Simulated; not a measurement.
Base system: Ca₂FeH₆ (space group Fm-3m, No. 225; non-magnetic; a cell from a computed database, its experimental status unchecked).

```xyz
9
Lattice="0.0000 3.4646 3.4646 3.4646 0.0000 3.4646 3.4646 3.4646 0.0000" Properties=species:S:1:pos:R:3 pbc="T T T"
Ca     1.7323     1.7323     1.7323
Ca     5.1969     5.1969     5.1969
Fe     0.0000     0.0000     0.0000
H      1.5880     3.4646     3.4646
H      5.3412     3.4646     3.4646
H      3.4646     1.5880     3.4646
H      3.4646     5.3412     3.4646
H      3.4646     3.4646     1.5880
H      3.4646     3.4646     5.3412
```

Cartesian axes are those of the cell as printed.

All numbers come from PBEsol/PAW, no spin-orbit coupling.

It is then changed as follows: the cell is scaled by 1.0066 in all directions, atoms relaxed at fixed cell.

Stress of the strained cell less that of the base (GPa, compression positive):
```
  -1.23    0.00    0.00
   0.00   -1.23    0.00
   0.00    0.00   -1.23
```

**Question.** Which secant stiffness values (nonlinear terms included at this strain) does this give?

**Answer.** B = −ΔP/(ΔV/V₀) with ΔV/V₀ = 0.0199: B ≈ 61 GPa.

No phonon test of stability was made. Seeded moments were not kept for the base. All final runs are without spin polarisation.
